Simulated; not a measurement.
Consider GaN in the zinc blende structure (space group F-43m, No. 216).

```
CELL_PARAMETERS angstrom
      0.00000     2.27440     2.27440
      2.27440     0.00000     2.27440
      2.27440     2.27440     0.00000
ATOMIC_POSITIONS crystal
  N  0.75000 0.75000 0.75000
  Ga 0.00000 0.00000 0.00000
```

Cartesian axes are those of the cell as printed.

Computed with DFT with PBE, PAW potentials and a 420 eV plane-wave cutoff, scalar-relativistic without spin-orbit coupling, earlier PAW set.

Strains are applied to the cell and any free atomic positions relax; under biaxial strain the out-of-plane vector relaxes too; under stress the whole cell relaxes.

One change was made to it. Results:

The band gap increases by 0.07 eV to 1.61 eV; the energy rises by 3.2 meV/atom; the valence-band top at Γ (three highest levels, from the VBM) changes from 0.00, 0.00, 0.00 eV to 0.00, 0.00, -0.09 eV.

Question: What was done to the base?
A) biaxial strain −1.01 %, plane normal [111], relaxed out of plane
B) uniaxial strain ε_yy = −4.17 %
C) uniaxial stress, 0.5 GPa tension along x

Answer: A, biaxial strain −1.01 %, plane normal [111], relaxed out of plane. For comparison, the band gap in the other runs: uniaxial strain ε_yy = −4.17 % gives 1.69 eV; uniaxial stress, 0.5 GPa tension along x gives 1.53 eV.

Stability under load was not tested beyond the relaxation. This is not the structure that GaN has at room temperature and ambient pressure.
